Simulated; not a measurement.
H on the 1x1 (101) (indexed on the two-atom tetragonal cell) surface of TiAl (cut with top plane Al + Ti), one in a 2x1 cell: adsorption energies (eV for each) against ½ H2(g) (plane waves, PAW). Structures relaxed with PBE; the other functionals are single points on them, with slab and gas at the same level. No dispersion, zero-point or thermal terms. Rows are starts at which the adsorbate stayed; left out, since it moved away, changed or didn't bind there, or the run didn't converge: bridge Ti-Ti (span 2.8 Å); top Al; top Ti.

Slab: 17 atoms with the H, 7.1 Å thick at the start under the adsorbate (thin: gaps and levels are the slab's own); k 5x6x1, smearing 0.1 eV, dipole-corrected; 8 atoms held, the rest relaxed; each run with such symmetry as its start has; no spin, no spin-orbit, no U, no dispersion correction.

| site | PBE | RPBE | r2SCAN |
|---|---|---|---|
| hollow Al-Ti-Ti over Al at depth 2.4 Å | -0.82 | ? | -0.92 |
| hollow Al-Ti-Ti over Al at depth 4.7 Å | -0.91 | ? | -1.02 |

Question: What belongs in the gaps?

Answer: 
- hollow Al-Ti-Ti over Al at depth 2.4 Å, RPBE: -0.69
- hollow Al-Ti-Ti over Al at depth 4.7 Å, RPBE: -0.79

RPBE moves the energies by 0.12 eV on average against PBE and puts 'hollow Al-Ti-Ti over Al at depth 4.7 Å' lowest, as PBE does. r2SCAN moves the energies by -0.11 eV on average against PBE and puts 'hollow Al-Ti-Ti over Al at depth 4.7 Å' lowest, as PBE does.

The program is a first-principles code.
